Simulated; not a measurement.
**HgTe under a change: uniaxial strain ε_zz = −2.00 %**

Take HgTe in the zinc blende structure (space group F-43m, No. 216; a = 6.510 Å) as the base. Axes: x, y, z lie along the cube axes.

The change: uniaxial strain ε_zz = −2.00 %, all other strain components held at zero, atoms relaxed at fixed cell.

Computed with Kohn–Sham DFT with the PBEsol functional, run with PAW and 420 eV plane waves, without spin-orbit coupling. Γ-centred 9×9×9 mesh, Fermi–Dirac width 0.05 eV.

The volume per atom drops by 0.69 Å³ (34.48 Å³ → 33.79 Å³) and the space group goes from F-43m (No. 216) to I-4m2 (No. 119). The shortest interatomic distance decreases by 1.9 pm to 280.0 pm and the energy goes up by 2.3 meV/atom. The pressure (mean of the normal stresses, compression positive) goes from zero to 0.9 GPa and the highest filled and lowest empty levels at Γ, which touch in the base, move 0.07 eV apart. This opens no band gap without spin-orbit coupling, since the bands cross close to Γ along the x and y axes. The stress (xx, yy, zz, yz, xz, xy; compression positive) is (0.8, 0.8, 1.1, 0.0, 0.0, 0.0) GPa (rough).

Final structure:

```
HgTe
1.0
    0.00000     3.25489     3.18979
    3.25489     0.00000     3.18979
    3.25489     3.25489     0.00000
Hg Te
1 1
Direct
  0.00000   0.00000   0.00000
  0.25000   0.25000   0.25000
```

Cost of the whole job for the changed cell (relaxation, final SCF and bands): roughly 40 core-seconds.

Without a gap, meshes like the base's 9×9×9 leave anisotropic stresses uncertain by several tenths of a GPa, and small strain energies with them. Spin-orbit coupling, missing from the scalar runs, can matter with Hg and Te. No phonon test of stability was made. All final runs are without spin polarisation. Unstrained HgTe is a zero-gap semimetal in experiment too.
